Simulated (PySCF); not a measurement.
PySCF 2.14.0, WB97X/def2-svp: O=C[C@@H]1C[SiH2][SiH2]1, 14 atoms. The geometry is a generated start, not checked to be a minimum at this level.

```json
{
  "task": "energy",
  "method": "wb97x",
  "basis": "def2-svp",
  "mol.max_memory": "7000 MB",
  "mf.init_guess": "minao (default)",
  "mf.DIIS": "CDIIS (default)",
  "mf.diis_space": "8 (default)",
  "mf.conv_tol": "1e-09 (default)",
  "mf.grids.level": "3 (default)",
  "basis functions (reference run)": "132",
  "grid points (reference run)": "173264"
}
```

```xyz
14

O     -1.8129    -1.5591     0.6610
C     -1.8918    -0.4946     0.0490
C     -0.7161     0.3923    -0.4353
C      0.4966    -0.3006    -1.1589
Si     1.5816    -0.6105     0.3938
Si     0.3085     1.0945     1.0449
H     -2.8902    -0.1029    -0.2134
H     -1.1071     1.2278    -1.0319
H      0.2401    -1.2274    -1.6837
H      1.0077     0.3498    -1.8806
H      3.0204    -0.3214     0.1463
H      1.3323    -1.9285     1.0320
H      0.8411     2.4493     0.7309
H     -0.4103     1.0314     2.3459
```

The reference run uses exact four-centre integrals. Each setting ran once; only counts and results are compared.

Settings tried, all else as in the reference:
- density fitting
- COSX exchange (sgx_fit, pjs) with fitted J, mf.with_df.grids_level_i = 1, mf.with_df.grids_level_f = 1
- density fitting of J alone, exact K
- density fitting, auxbasis = def2-universal-jfit
- COSX exchange (sgx_fit, pjs) with fitted J, mf.with_df.grids_level_i = 1, mf.with_df.grids_level_f = 3
- COSX exchange (sgx_fit, pjs) with fitted J, mf.with_df.grids_level_i = 1, mf.with_df.grids_level_f = 4
- COSX exchange (sgx_fit, pjs) with fitted J, mf.with_df.grids_level_i = 1, mf.with_df.grids_level_f = 2 (default)
- density fitting, auxbasis = autoaux

Question: Sort the settings: which keep to the reference within 1.0 meV/atom in energy, and which don't?

Answer: Within it: density fitting, auxbasis = autoaux; density fitting; COSX exchange (sgx_fit, pjs) with fitted J, mf.with_df.grids_level_i = 1, mf.with_df.grids_level_f = 2 (default); COSX exchange (sgx_fit, pjs) with fitted J, mf.with_df.grids_level_i = 1, mf.with_df.grids_level_f = 1; density fitting of J alone, exact K; COSX exchange (sgx_fit, pjs) with fitted J, mf.with_df.grids_level_i = 1, mf.with_df.grids_level_f = 4; COSX exchange (sgx_fit, pjs) with fitted J, mf.with_df.grids_level_i = 1, mf.with_df.grids_level_f = 3. Outside: density fitting, auxbasis = def2-universal-jfit.

```csv
setting,energy against the reference
"density fitting, auxbasis = autoaux",−0.19 meV/atom
density fitting,−0.25 meV/atom
"COSX exchange (sgx_fit, pjs) with fitted J, mf.with_df.grids_level_i = 1, mf.with_df.grids_level_f = 2 (default)",−0.33 meV/atom
"COSX exchange (sgx_fit, pjs) with fitted J, mf.with_df.grids_level_i = 1, mf.with_df.grids_level_f = 1",−0.33 meV/atom
"density fitting of J alone, exact K",−0.34 meV/atom
"COSX exchange (sgx_fit, pjs) with fitted J, mf.with_df.grids_level_i = 1, mf.with_df.grids_level_f = 4",−0.34 meV/atom
"COSX exchange (sgx_fit, pjs) with fitted J, mf.with_df.grids_level_i = 1, mf.with_df.grids_level_f = 3",−0.34 meV/atom
"density fitting, auxbasis = def2-universal-jfit",+1000 meV/atom
```

Total energies are compared; such shifts often cancel in part in energy differences. sgx_fit (COSX, pjs=True) fits J as well, so its difference is the sum of the grid's shift in exchange and the fit's in Coulomb. def2-universal-jfit is made for Coulomb alone and misses functions that exchange needs. Also tried and not ranked: density fitting, auxbasis = def2-universal-jkfit (same energy as a listed run). The tolerance is a choice made for this comparison.
